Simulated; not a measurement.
**Response to strain in MgS**

Consider MgS in the rock salt structure (space group Fm-3m, No. 225).

```
CELL_PARAMETERS angstrom
      0.00000     2.61484     2.61484
      2.61484     0.00000     2.61484
      2.61484     2.61484     0.00000
ATOMIC_POSITIONS crystal
  Mg 0.00000 0.00000 0.00000
  S  0.50000 0.50000 0.50000
```

Cartesian axes are those of the cell as printed.

Strains are applied to the cell and any free atomic positions relax; under biaxial strain the out-of-plane vector relaxes too.

Computed with PBE (plane waves to 420 eV, PAW, no spin-orbit coupling).

Candidates:
(a) biaxial strain +1.50 %, plane normal [001], relaxed out of plane
(b) biaxial strain +1.00 %, plane normal [001], relaxed out of plane
(c) biaxial strain +2.00 %, plane normal [001], relaxed out of plane
(d) biaxial strain −1.00 %, plane normal [001], relaxed out of plane
(e) biaxial strain −1.50 %, plane normal [001], relaxed out of plane

Task: Order them by out-of-plane strain, highest first.

Result: (e) biaxial strain −1.50 %, plane normal [001], relaxed out of plane (+0.93 %), (d) biaxial strain −1.00 %, plane normal [001], relaxed out of plane (+0.62 %), (b) biaxial strain +1.00 %, plane normal [001], relaxed out of plane (-0.59 %), (a) biaxial strain +1.50 %, plane normal [001], relaxed out of plane (-0.87 %), (c) biaxial strain +2.00 %, plane normal [001], relaxed out of plane (-1.15 %)

Whether these cells are dynamically stable was not tested.

The program is a code for electronic structure.
